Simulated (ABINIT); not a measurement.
```yaml
crystal:
  lattice:
    - [-2.48452, 2.48452, 5.76812]
    - [2.48452, -2.48452, 5.76812]
    - [2.48452, 2.48452, -5.76812]
  atoms:
    - { symbol: Hg, position: [0.88844, 0.88844, 0.00000] }
    - { symbol: Hg, position: [0.11156, 0.11156, 0.00000] }
    - { symbol: I, position: [0.65442, 0.65442, 0.00000] }
    - { symbol: I, position: [0.34558, 0.34558, 0.00000] }
```

Method of the run: LDA (PW92), PAW (JTH v2.0 LDA PAW) (plane waves; ABINIT).

The set-up and first iterations of an ABINIT log for HgI (I4/mmm, 4 atoms in the cell):

```
 Symmetries : space group I4/m m m (#139); Bravais tI (body-center tetrag.)

 -outvars: echo values of preprocessed input variables --------
            acell      1.2763261511E+01  1.2763261511E+01  1.2763261511E+01 Bohr
             ecut      2.10000000E+01 Hartree
           enunit           1
              ixc       -1012
         kptrlatt        5    0    0      0    5    0      0    0    5
          kptrlen      4.69505479E+01
            natom           4
            nband          25
            ngfft          54      54      54
          ngfftdg          80      80      80
             nkpt          18
            nstep          50
             nsym          16
           ntypat           2
           occopt           3
        pawecutdg      4.20000000E+01 Hartree
         pawxcdev           0
            rprim     -3.6785697670E-01  3.6785697670E-01  8.5402721820E-01
   [... lines left out ...]
           useylm           1
             xred      8.8844000000E-01  8.8844000000E-01  0.0000000000E+00
                       1.1156000000E-01  1.1156000000E-01  0.0000000000E+00
                       6.5442000000E-01  6.5442000000E-01  0.0000000000E+00
                       3.4558000000E-01  3.4558000000E-01  0.0000000000E+00
            znucl       80.00000   53.00000

== DATASET  1 ==================================================================

 Real(R)+Recip(G) space primitive vectors, cartesian coordinates (Bohr,Bohr^-1):
 R(1)= -4.6950548  4.6950548 10.9001727  G(1)=  0.0000000  0.1064950  0.0458708
 R(2)=  4.6950548 -4.6950548 10.9001727  G(2)=  0.1064950  0.0000000  0.0458708
 R(3)=  4.6950548  4.6950548-10.9001727  G(3)=  0.1064950  0.1064950  0.0000000
 Unit cell volume ucvol=  9.6111355E+02 bohr^3
 Angles (23,13,12)=  1.36832976E+02  1.36832976E+02  6.26951367E+01 degrees

 Coarse grid specifications (used for wave-functions):

 getcut: wavevector=  0.0000  0.0000  0.0000  ngfft=  54  54  54
         ecut(hartree)=     21.000   => boxcut(ratio)=   2.05163

 Fine grid specifications (used for densities):

 getcut: wavevector=  0.0000  0.0000  0.0000  ngfft=  80  80  80
         ecut(hartree)=     42.000   => boxcut(ratio)=   2.14862

   9.39466691E+03                                ecore*ucvol(ha*bohr**3)

_setup2: Arith. and geom. avg. npw (full set) are    4415.816    4415.801
--- !BeginCycle
solver: {iscf: 17, nstep: 50, nline: 4, wfoptalg: 10, }
tolerances: {tolvrs: 1.00E-11, }
...

     iter   Etot(hartree)      deltaE(h)  residm     nres2
 ETOT  1  -108.14791471253    -1.081E+02 7.478E-02 3.194E+01
 ETOT  2  -108.45370446563    -3.058E-01 8.529E-03 3.516E+01
 ETOT  3  -108.38232366839     7.138E-02 3.369E-03 1.165E+01
 ETOT  4  -108.36904010619     1.328E-02 2.338E-03 1.481E+00
 ETOT  5  -108.36887787279     1.622E-04 1.143E-03 1.176E+00
```

Task: How does the run end?

Result: The run converged in 31 iterations. Convergence of the loop says nothing yet on basis, mesh or lower states. It ends on: free energy E − TS -2948.85 eV; top of the valence band (on the code's own zero) -2.58 eV; gap on the k-point mesh 1.91 eV; pressure -0.99 GPa; largest force (vector length) 0.220 eV/Å. The log goes on:

```
   [... 22 lines left out ...]
 ETOT 28  -108.36831052008    -1.648E-12 4.647E-06 1.355E-09
 ETOT 29  -108.36831052008     2.970E-12 4.514E-06 2.548E-10
 ETOT 30  -108.36831052009    -4.206E-12 4.038E-06 1.541E-11
 ETOT 31  -108.36831052008     2.302E-12 3.904E-06 1.249E-12
 At SCF step   31       nres2   =  1.25E-12 < tolvrs=  1.00E-11 =>converged.

 Cartesian components of stress tensor (hartree/bohr^3)
  sigma(1 1)=  5.53191293E-05  sigma(3 2)=  0.00000000E+00
  sigma(2 2)=  5.53191293E-05  sigma(3 1)=  0.00000000E+00
  sigma(3 3)= -9.75368820E-06  sigma(2 1)=  0.00000000E+00

 ----iterations are completed or convergence reached----

 reduced coordinates (array xred) for    4 atoms
       0.888440000000      0.888440000000      0.000000000000
       0.111560000000      0.111560000000      0.000000000000
       0.654420000000      0.654420000000      0.000000000000
       0.345580000000      0.345580000000      0.000000000000
 cartesian forces (eV/Angstrom) at end:
    1      0.00000000000000     0.00000000000000    -0.09313884110095
    2      0.00000000000000     0.00000000000000     0.09313884110095
    3      0.00000000000000     0.00000000000000    -0.22032426190247
   [... lines left out ...]
 Fermi (or HOMO) energy (eV) =  -1.61126   Average Vxc (eV)=  -8.85458
   [... lines left out ...]
local_psp           : -7.30268292474778E+01
internal            : -1.08368310253576E+02
'-kT*entropy'       :  1.19167327735613E-15
total_energy        : -1.08368310253576E+02
total_energy_eV     : -2.94885168856963E+03
...

-Cartesian components of stress tensor (GPa)         [Pressure= -9.8938E-01 GPa]
- sigma(1 1)=  1.62754470E+00  sigma(3 2)=  0.00000000E+00
- sigma(2 2)=  1.62754470E+00  sigma(3 1)=  0.00000000E+00
- sigma(3 3)= -2.86963366E-01  sigma(2 1)=  0.00000000E+00

 Calculation completed.
```

For comparison: a first run was changed to give this one (lattice scaled by 0.98), and from it to this one the free energy drops by 25.4 meV/atom, the pressure goes from -2.65 to -0.99 GPa, the largest force goes from 0.102 to 0.220 eV/Å and the gap on the mesh goes from 1.766 to 1.910 eV.

The starting cell comes from a database of computed structures (which also holds hypothetical and non-ambient phases and stackings), without a prior relaxation at this level. For this run, on top of that: lattice scaled by 0.98. Spin-orbit coupling is off.

The run was DFT, LDA (PW92), plane waves, PAW (JTH v2.0 LDA PAW). Main settings of its input:

| setting | value |
|---|---|
| pseudos | [Hg.LDA_PW-JTH.xml, I.LDA_PW-JTH.xml] |
| ecut | 42 Ry |
| pawecutdg | 84 Ry |
| pawxcdev | 0 |
| occopt | 3 |
| tsmear | 0.02 eV |
| ngkpt | 5 5 5 |
| nshiftk | 1 |
| shiftk | 0 0 0 |
| potentials | JTH v2.0 LDA PAW |
| nband | 25 |
| kptopt | 1 |
